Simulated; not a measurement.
A structure of C54 TiSi2 (1 0 0) on germanium (0 0 1), P on 1 of 2 substrate sites at each interface (film strained to the substrate, started from cuts of the bulks and a machine-learned relaxation; slabs Ge22P2 and Si16Ti8, which can lie off the formulas) off equilibrium:

```xyz
48
Lattice="5.7600 0.0000 -0.0075 0.0000 5.7600 0.0080 1.1611 1.2407 28.4024" Properties=species:S:1:pos:R:3 pbc="T T T"
Ge     6.0506     5.8029     2.2470
Ge     3.1547     2.9927     2.3993
P      1.6653     1.6566     1.0974
Ge     4.1034     4.8522     1.0031
Ge     3.0034     5.7945     5.1993
Ge     5.8676     2.8896     5.2475
Ge     4.5498     1.4228     3.7392
Ge     1.5744     4.3171     3.7940
Ge     5.7669     5.7572     8.1123
Ge     2.8889     2.8846     8.1261
Ge     1.5013     1.4001     6.6735
Ge     4.3478     4.2997     6.6641
Ge     2.9138     5.7486    11.0487
Ge     5.8427     2.8166    11.0081
Ge     4.3278     1.4322     9.5684
Ge     1.4534     4.3301     9.5801
Ge     5.9458     5.6659    13.9193
Ge     3.1646     2.8431    13.9353
Ge     1.5671     1.4579    12.5258
Ge     4.4598     4.3145    12.4295
P      2.5788     6.2918    16.5666
Ge     5.9389     2.9861    16.6278
Ge     4.5245     1.2996    15.4285
Ge     1.8092     4.3861    15.3634
Si     3.1679     2.8466    19.8892
Si     1.2931     4.9306    19.8983
Si     4.1970     4.6822    21.2162
Si     6.2476     2.9472    21.0138
Si     5.9968     5.8282    22.4423
Si     4.3178     2.0126    22.3345
Si     1.2264     1.9509    18.7125
Si     3.2324     5.6316    18.6434
Si     3.2237     2.8680    25.0276
Si     1.4354     4.7611    24.9181
Si     3.9973     4.8783    26.0811
Si     5.8408     2.9214    26.5299
Si     6.0526     5.3771    27.2195
Si     4.0723     1.8149    27.8042
Si     1.3949     1.8319    23.7464
Si     3.2697     5.9007    23.6984
Ti     5.0891     0.9538    19.9931
Ti     2.2920     0.9536    21.2759
Ti     2.2622     3.8538    22.5223
Ti     5.1146     3.8839    18.7885
Ti     5.1955     6.7786    25.0305
Ti     2.1963     6.7483    26.2738
Ti     2.2383     3.7901    27.3883
Ti     5.1559     3.8717    23.7716
```

Calculation: PBE (plane waves to 420 eV, PAW). No spin–orbit coupling; the runs are not spin-polarised. Its k-point mesh 5×5×1, Fermi–Dirac width 0.05 eV.

Q: What forces act on the atoms (eV/Å, in the order given), and what is the pressure?

A: 
```tsv
atom	Fx	Fy	Fz
Ge1	-0.262	0.175	0.280
Ge2	-0.410	-0.027	0.157
P3	0.054	0.042	0.595
Ge4	0.310	-0.114	-0.499
Ge5	-0.088	0.031	-0.076
Ge6	-0.141	0.168	-0.060
Ge7	0.226	0.092	0.181
Ge8	0.079	-0.084	0.214
Ge9	0.008	-0.076	0.034
Ge10	0.066	0.036	0.017
Ge11	0.136	0.151	0.043
Ge12	0.220	-0.046	0.025
Ge13	0.205	-0.145	-0.067
Ge14	0.027	0.136	-0.044
Ge15	0.155	0.046	0.013
Ge16	0.064	-0.091	0.001
Ge17	-0.019	-0.123	-0.107
Ge18	0.059	-0.065	-0.109
Ge19	-0.136	0.228	0.132
Ge20	0.051	-0.039	-0.044
P21	-0.212	0.137	0.368
Ge22	0.021	0.076	-0.294
Ge23	0.168	0.329	-0.455
Ge24	-0.393	-0.367	-0.400
Si25	0.220	-0.099	-0.182
Si26	-0.103	0.172	-0.053
Si27	0.140	0.453	0.162
Si28	-0.415	-0.364	0.451
Si29	0.526	-0.224	0.067
Si30	-0.411	-0.064	0.241
Si31	0.109	0.048	0.344
Si32	-0.019	-0.410	0.693
Si33	-0.079	-0.096	-0.319
Si34	-0.249	0.134	-0.206
Si35	0.362	0.338	-0.030
Si36	0.686	0.125	-0.095
Si37	-0.165	-0.306	-0.064
Si38	-0.368	-0.112	-0.071
Si39	-0.408	0.527	-0.120
Si40	0.024	-0.508	-0.086
Ti41	0.098	0.028	0.608
Ti42	-0.036	0.096	-0.331
Ti43	0.227	0.144	-0.357
Ti44	-0.065	0.105	0.428
Ti45	-0.306	-0.683	-0.452
Ti46	-0.300	0.251	-0.505
Ti47	0.420	0.216	-0.172
Ti48	-0.077	-0.240	0.145
```

Pressure: 2.24 GPa.
